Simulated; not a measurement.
The reference is AgI in the rock salt structure (space group Fm-3m, No. 225; a = 6.0312 Å; a model cell, its experimental status unchecked).

Levels (PAW): PBE-D3(BJ) (420 eV, without spin-orbit coupling); HSE06 (420 eV, scalar-relativistic without spin-orbit coupling); PBE+SOC (420 eV, with spin-orbit coupling).

One geometry, relaxed with PBE-D3(BJ), under each level:

```json
[
 {"level": "PBE-D3(BJ)", "band gap": "0.55 eV", "lowest conduction level above the VBM at special points": "X 0.55 eV; Γ 1.06 eV; K 2.04 eV", "electron mass": "0.44 mₑ along k, 0.22 mₑ across (at X)"},
 {"level": "HSE06", "band gap": "1.68 eV", "lowest conduction level above the VBM at special points": "X 1.68 eV; Γ 2.25 eV; K 3.16 eV", "electron mass": "–"},
 {"level": "PBE+SOC", "band gap": "___", "lowest conduction level above the VBM at special points": "___", "electron mass": "0.44 mₑ along k, 0.22 mₑ across (at X)"}
]
```

Problem. Give the withheld PBE+SOC results.

Solution. 
- PBE+SOC, band gap: 0.31 eV
- PBE+SOC, lowest conduction level above the VBM at special points: X 0.31 eV; Γ 0.82 eV; K 1.79 eV; U 1.79 eV

Single points use the geometry relaxed with PBE-D3(BJ). HSE06 gaps are upper bounds (no full band path). Differences between runs with and without spin-orbit coupling are approximate. With I present, leaving out spin-orbit coupling can change the band edges. Masses are band curvatures over ±0.01 Å⁻¹ around the edge. Along k means along the line from Γ to the band edge. No phonon test of stability was made. The base started in Pnma and relaxed to Fm-3m at this level. This is not the structure that AgI has at room temperature and ambient pressure.
